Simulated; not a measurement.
TeO2 (P4₁2₁2, No. 92) was calculated with r²SCAN (PAW).

Settings: plane-wave cutoff 560 eV, 8×8×6 k mesh (along the axes of the cell as run), Fermi–Dirac smearing 0.01 eV, scalar-relativistic PAW data made under PBE.

Computed at the level's own relaxed cell.

Question: Give the computed band gap, Γ–Γ gap and equilibrium lattice constant a.

Answer: 
- band gap: 3.44 eV
- Γ–Γ gap: 3.88 eV
- equilibrium lattice constant a: 4.845 Å

Spin–orbit coupling is not included.
